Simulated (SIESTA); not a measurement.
SIESTA run on ZrC (I4mm, 2 atoms in the cell): self-consistent single point.

Level of theory: GGA PBE, numerical atomic orbitals TZP, PseudoDojo PBE standard norm-conserving potentials (rewritten from UPF to PSML) run with SIESTA 5.4.2.

```
CELL_PARAMETERS angstrom
      0.00000     2.35705     2.35705
      2.35705     0.00000     2.35705
      2.35705     2.35705     0.00000
ATOMIC_POSITIONS crystal
  Zr 0.01061 0.01061 0.98939
  C  0.50000 0.50000 0.50000
```

Reference input (self-consistent single point, DFT, GGA PBE, numerical atomic orbitals TZP, PseudoDojo PBE standard norm-conserving potentials (rewritten from UPF to PSML)): XC.functional = GGA; XC.authors = PBE; potentials = PseudoDojo PBE standard; PAO.BasisSize = TZP; PAO.EnergyShift = 0.01 Ry; MeshCutoff = 300 Ry; kgrid.MonkhorstPack = 6 6 6; OccupationFunction = FD; ElectronicTemperature = 0.1 eV; MaxSCFIterations = 150; SCF.Mixer.Method = Pulay; SCF.Mixer.Weight = 0.25. This run's input differs from it in these lines:

```diff
@@ -28,8 +28,9 @@
 %block kgrid.MonkhorstPack
-    6   0   0  0.0
-    0   6   0  0.0
-    0   0   6  0.0
+   10   0   0  0.0
+    0  10   0  0.0
+    0   0  10  0.0
 %endblock kgrid.MonkhorstPack
-OccupationFunction           FD
-ElectronicTemperature        0.1 eV
+OccupationFunction           MP
+OccupationMPOrder            1
+ElectronicTemperature        0.3 eV
```

Log, with long lists cut:

```
        iscf     Eharris(eV)        E_KS(eV)     FreeEng(eV)     dDmax    Ef(eV) dHmax(eV)
   scf:    1    -1522.038420    -1537.927644    -1537.926217  1.645570 -6.933296  7.920290
   scf:    2    -1544.131986    -1542.308905    -1542.309200  0.199463 -6.029139  1.677389
   scf:    3    -1542.420708    -1542.385479    -1542.385701  0.037711 -6.016161  0.659583
   scf:    4    -1542.409105    -1542.399029    -1542.399149  0.035549 -6.132339  0.064218
   scf:    5    -1542.399216    -1542.399153    -1542.399259  0.003878 -6.141780  0.012638
   scf:    6    -1542.399169    -1542.399162    -1542.399268  0.001281 -6.140884  0.002036
   scf:    7    -1542.399162    -1542.399162    -1542.399267  0.000106 -6.140380  0.002416
   scf:    8    -1542.399162    -1542.399163    -1542.399268  0.000099 -6.140697  0.001013
   scf:    9    -1542.399163    -1542.399163    -1542.399268  0.000026 -6.140603  0.000243
   scf:   10    -1542.399163    -1542.399163    -1542.399268  0.000010 -6.140568  0.000103
SCF Convergence by DM+H criterion
max |DM_out - DM_in|         :     0.0000099027
max |H_out - H_in|      (eV) :     0.0001032864
SCF cycle converged after 10 iterations

Using DM_out to compute the final energy and forces

siesta: E_KS(eV) =            -1542.3992

siesta: E_KS - E_eggbox =     -1542.3992

siesta: Atomic forces (eV/Ang):
     1    0.000011    0.000011   -0.353380
     2   -0.000011   -0.000011    0.348179
   Tot   -0.000000   -0.000000   -0.005201
   Max    0.353380
   Res    0.202528    sqrt( Sum f_i^2 / 3N )
   Max    0.353380    constrained

Stress tensor Voigt[x,y,z,yz,xz,xy] (kbar):       17.76       17.76       12.75       -0.01       -0.01       -0.01
(Free)E + p*V (eV/cell)    -1542.6622
Target enthalpy (eV/cell)    -1542.3993

siesta: Program's energy decomposition (eV):
siesta: FreeEng =     -1542.399268

   [... lines left out ...]
siesta: Cell volume =         26.190053 Ang**3
siesta:         -16.08577256        -32.58701126  kBar
   [... lines left out ...]
               3Pdx2-y2
   2  4.644   1.078  -0.239   0.600   0.599   0.602   0.599  -0.255  -0.254
             -0.255   0.684   0.683   0.684   0.019   0.019   0.031   0.019

              0.031

mulliken: Qtot =       16.000

Mulliken Atomic Populations:
Atom #   charge [q] valence [e]  Species
     1     0.643877   11.356123  Zr
     2    -0.643877    4.643877  C
 Total     0.000000
```

The run converged in 10 iterations. Against the reference run the free energy hardly moves (within 1 meV/atom), the pressure moves little (-1.57 to -1.61 GPa) and the largest force goes from 0.325 to 0.353 eV/Å.

The starting cell has typed, rounded lattice constants, without a prior relaxation at this level. Its lattice was rescaled by up to half a per cent. One atom was moved a little off its site on purpose. Values carry the incompleteness of an atom-centred basis.

Cost on one core of a shared machine: roughly 60 s.
